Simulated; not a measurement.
PbTiO3 (tetragonal perovskite), cell Ti18Pb18O54, with the crystal as the starting point, above the temperature where the real material changes phase or loses its order [in the run: it stayed crystalline; mean temperature 976 K (target 980 K); density 6.86 g/cm³, volume +16 % from the start crystal's; cell edges 0, -1, +18 % from the start crystal's; this is the supertetragonal state that PBE is known to favour wrongly, with Ti bonded to five O atoms, whereas the real material is cubic at this temperature], 980 K. 24 frames were taken from MD with PBE and computed both with PBE and with the machine-learned potential CHGNet 0.3.0 (ASE).

```yaml
plane_wave_cutoff: 420 eV
k-points: Γ only
Fermi-Dirac width: 0.084 eV
spin: not polarised; no spin-orbit coupling
```

Preparation at the same level, by Langevin dynamics: warm 0.06 ps from 1960 K down to 980 K; settle 1.33 ps at 980 K, volume free; hold 0.15 ps at 980 K. A crystal that survives a few picoseconds in a small periodic cell needn't be the stable phase at this temperature. On the run's last frame a denser k-mesh moved the forces by 0.017 eV/Å rms, the static pressure by -0.08 GPa and the free energy by -3 meV/atom, which is about how far such values are converged. Warnings of the run: stress scf threshold loose, symmetry auto disabled.

Q: How well does the machine-learned potential reproduce the DFT forces, energies and pressure here?

A: 
| Quantity | Result |
|---|---|
| rms force component in DFT | 0.99 eV/Å |
| rms force difference, CHGNet less DFT | 0.192 eV/Å |
| relative force difference | 19 % |
| slope of CHGNet against DFT forces | 0.91 |
| rms difference of relative energies | 1.7 meV/atom |
| spread of DFT energies over the frames | 7.8 meV/atom |
| static pressure, CHGNet less DFT | -0.20 GPa |
| force difference by element | O 0.162, Pb 0.202, Ti 0.254 eV/Å |
Forces are off by 19 % of their rms size. The potential was trained on another code's PBE and PBE+U relaxation paths of database crystals (MPtrj), so part of the difference may come from settings. For scale, a denser k-mesh moves the DFT forces of one frame by 0.017 eV/Å rms and its pressure by -0.08 GPa.
